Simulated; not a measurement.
# Gaps of 9 crystals under biaxial stress in the (001) plane

Cells relaxed with PBEsol to the stress (compression positive), bands by PBEsol with spin-orbit coupling, rigid bands (plane waves, PAW). The strain is in the plane.

| Crystal | gap unloaded (eV) | tension (GPa) | strain (%) | gap (eV) | compression (GPa) | strain (%) | gap (eV) |
|---|---|---|---|---|---|---|---|
| diamond-structure Si (Fd-3m) | 0.448 | -1.00 | 0.60 | 0.358 | 1.00 | -0.58 | 0.381 |
| zincblende BP (F-43m) | 1.102 | -1.00 | 0.26 | 1.056 | 2.00 | -0.51 | 1.034 |
| zincblende SiC (F-43m) | 1.239 | -2.00 | 0.47 | 1.164 | 2.00 | -0.46 | 1.194 |
| zincblende AlAs (F-43m) | 1.247 | -1.00 | 0.94 | 1.167 | 1.00 | -0.90 | 1.172 |
| zincblende GaP (F-43m) | 1.427 | -1.00 | 0.73 | 1.325 | 1.00 | -0.69 | 1.350 |
| zincblende BeTe (F-43m) | 1.541 | -1.00 | 0.96 | 1.458 | 1.00 | -0.89 | 1.444 |
| rocksalt TlBr (Fm-3m) | 1.600 | -1.00 | 2.21 | 1.730 | 1.00 | -1.65 | 1.480 |
| zincblende BeSe (F-43m) | 2.322 | -1.00 | 0.73 | 2.256 | 1.00 | -0.69 | 2.252 |
| zincblende BeS (F-43m) | 2.877 | -1.00 | 0.59 | 2.812 | 1.00 | -0.56 | 2.816 |

Problem. Work out the change of the gap per unit strain on each side. Which crystal answers most strongly to tension, and does the size follow the gap?

Solution. 
| Crystal | tension (eV) | compression (eV) |
|---|---|---|
| Si (Fd-3m) | -15 | 12 |
| BP (F-43m) | -18 | 13 |
| SiC (F-43m) | -16 | 9.8 |
| AlAs (F-43m) | -8.5 | 8.3 |
| GaP (F-43m) | -14 | 11 |
| BeTe (F-43m) | -8.6 | 11 |
| TlBr (Fm-3m) | 5.9 | 7.3 |
| BeSe (F-43m) | -9.0 | 10 |
| BeS (F-43m) | -11 | 11 |

Strongest under tension, with those that 0.01 eV in the gaps can't tell from it: Si (Fd-3m), BP (F-43m), SiC (F-43m), GaP (F-43m). The rank correlation of the size under tension with the unloaded gap is -0.60. In 8 of 9 crystals the two values differ in sign, which marks a turning point of the gap near zero load.

Gaps are resolved to about 0.01 eV, and the values are means up to the load shown; the lowest valley can differ between crystals and loads. Every relaxation keeps its starting phase, so transitions and fracture can't show.

TlBr (Fm-3m) is not the form stable at room temperature and pressure; it is a metastable, high-pressure, high- or low-temperature or hypothetical form.
